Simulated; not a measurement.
Consider the energy change on adding 3 H to slab B from H2 (gas). Reaction: cell B + 3/2 H2 (gas) → cell A. The sign is products less reactants.

Cell A: a slab of C (diamond, Fd-3m) cut along (100), 32 atoms, square cell of 5.05 Å (25.5 Å²), symmetry Pmma, 6.4 Å thick under 16 Å of vacuum, in-plane vectors held at the crystal's; planes from bottom to top: H4 | C4 × 6 | H4; added, foreign or displaced atoms, above the top plane and below the bottom plane: eight times H bound to 1 C at 1.10 Å; against B it holds 3 H more, on a cell with four atoms a plane; spin state with PBE: run without spin, k-point mesh 5×5×1.
```
C3H
1.0
    5.05098     0.00000     0.00000
    0.00000     5.05098     0.00000
    0.00000     0.00000    22.19436
C H
24 8
Direct
  0.00000   0.08667   0.40205
  0.00000   0.41333   0.40205
  0.50000   0.08667   0.40205
  0.50000   0.41333   0.40205
  0.25000   0.01583   0.43881
  0.25000   0.48417   0.43881
  0.75000   0.01583   0.43881
  0.75000   0.48417   0.43881
  0.25000   0.25000   0.48170
  0.25000   0.75000   0.47826
  0.75000   0.25000   0.48170
  0.75000   0.75000   0.47826
  0.00000   0.25000   0.51856
  0.00000   0.75000   0.52200
  0.50000   0.25000   0.51856
  0.50000   0.75000   0.52200
  0.00000   0.01583   0.56144
  0.00000   0.48417   0.56144
  0.50000   0.01583   0.56144
  0.50000   0.48417   0.56144
  0.25000   0.08667   0.59821
  0.25000   0.41333   0.59821
  0.75000   0.08667   0.59821
  0.75000   0.41333   0.59821
  0.00000   0.00325   0.35627
  0.00000   0.49675   0.35627
  0.50000   0.00325   0.35627
  0.50000   0.49675   0.35627
  0.25000   0.00324   0.64399
  0.25000   0.49676   0.64399
  0.75000   0.00324   0.64399
  0.75000   0.49676   0.64399
```

Cell B: a slab of C (diamond, Fd-3m) cut along (100), 29 atoms, square cell of 5.05 Å (25.5 Å²), symmetry Pm, 6.4 Å thick under 16 Å of vacuum, in-plane vectors held at the crystal's; planes from bottom to top: H4 | C4 × 6 | H, its two faces unlike (dipole correction applied); added, foreign or displaced atoms, above the top plane and below the bottom plane and within the planes: a bare C2 dimer of the slab's own top C plane, each of its C bound to 2 C below at 1.52 Å; five times H bound to 1 C at 1.10 Å; spin state with PBE: net moment 1.0 μB a cell, k-point mesh 5×5×1.
```yaml
crystal:
  lattice:
    - [5.05098, 0.00000, 0.00000]
    - [0.00000, 5.05098, 0.00000]
    - [0.00000, 0.00000, 22.19436]
  atoms:
    - { symbol: C, position: [0.99943, 0.08725, 0.40258] }
    - { symbol: C, position: [0.99941, 0.41502, 0.40262] }
    - { symbol: C, position: [0.50057, 0.08725, 0.40258] }
    - { symbol: C, position: [0.50059, 0.41502, 0.40262] }
    - { symbol: C, position: [0.25000, 0.01626, 0.43911] }
    - { symbol: C, position: [0.25000, 0.48609, 0.43915] }
    - { symbol: C, position: [0.75000, 0.01659, 0.43967] }
    - { symbol: C, position: [0.75000, 0.48559, 0.43973] }
    - { symbol: C, position: [0.25000, 0.25133, 0.48138] }
    - { symbol: C, position: [0.25000, 0.75124, 0.47952] }
    - { symbol: C, position: [0.75000, 0.25137, 0.48246] }
    - { symbol: C, position: [0.75000, 0.75114, 0.47972] }
    - { symbol: C, position: [0.00411, 0.24994, 0.51843] }
    - { symbol: C, position: [0.99987, 0.75166, 0.52381] }
    - { symbol: C, position: [0.49589, 0.24994, 0.51843] }
    - { symbol: C, position: [0.50013, 0.75166, 0.52381] }
    - { symbol: C, position: [0.00225, 0.01757, 0.56299] }
    - { symbol: C, position: [0.00264, 0.48710, 0.56330] }
    - { symbol: C, position: [0.49775, 0.01757, 0.56299] }
    - { symbol: C, position: [0.49736, 0.48710, 0.56330] }
    - { symbol: C, position: [0.25000, 0.09052, 0.60028] }
    - { symbol: C, position: [0.25000, 0.40812, 0.59650] }
    - { symbol: C, position: [0.75000, 0.11242, 0.59364] }
    - { symbol: C, position: [0.75000, 0.38871, 0.59351] }
    - { symbol: H, position: [0.99779, 0.00399, 0.35678] }
    - { symbol: H, position: [0.99768, 0.49828, 0.35682] }
    - { symbol: H, position: [0.50221, 0.00399, 0.35678] }
    - { symbol: H, position: [0.50232, 0.49828, 0.35682] }
    - { symbol: H, position: [0.25000, 0.00970, 0.64609] }
```

Reference: an isolated H2 molecule (singlet) in a box of 11 × 11 × 13 Å.

Computed with an electronic-structure code (plane waves, PAW), the program's default PAW set, cutoff 420 eV, 500 eV for r2SCAN. The structures are at rest with PBE, within the held lattices; other levels are single points on them. HSE06 runs on coarser k-point meshes, mended by the PBE difference between the two meshes. Neutral cells; Fermi-Dirac smearing of at most 0.05 eV in the solids, energies taken to zero width. The lattices are those relaxed with PBE, so at other levels the solids can be strained, which adds to the spread. Larger cells are relaxed from a start prepared with the learned potential CHGNet, on a coarser mesh till forces fall under 0.03 eV/Å, which some starts already meet. A dispersion term (D3(BJ), or D4 for r2SCAN) was computed beside these levels and is taken off wherever the name lacks it. Static lattices, no vibrational contributions. The structures are the rest points that the relaxations reached, not proven lowest. Spin states are those reached from the starting moments, not proven ground states. No correction for cell size. Cell A has symmetry Pmma and got no random move, so less symmetric positions, which may lie lower, weren't tried. Cell B has symmetry Pm and got no random move, so less symmetric positions, which may lie lower, weren't tried.

**Question.** Predict the value from r2SCAN.

**Answer.** -6.30 eV, for cell B + 3/2 H2 (gas) → cell A.

**Question.** What do the other levels give, and how wide is the spread?

**Answer.** 
```tsv
Level	value (eV)	less r2SCAN
PBE	-6.16	0.14
HSE06	-6.54	-0.24
```

The levels span 0.38 eV, from HSE06 (-6.54) to PBE (-6.16).

The program is a first-principles code.
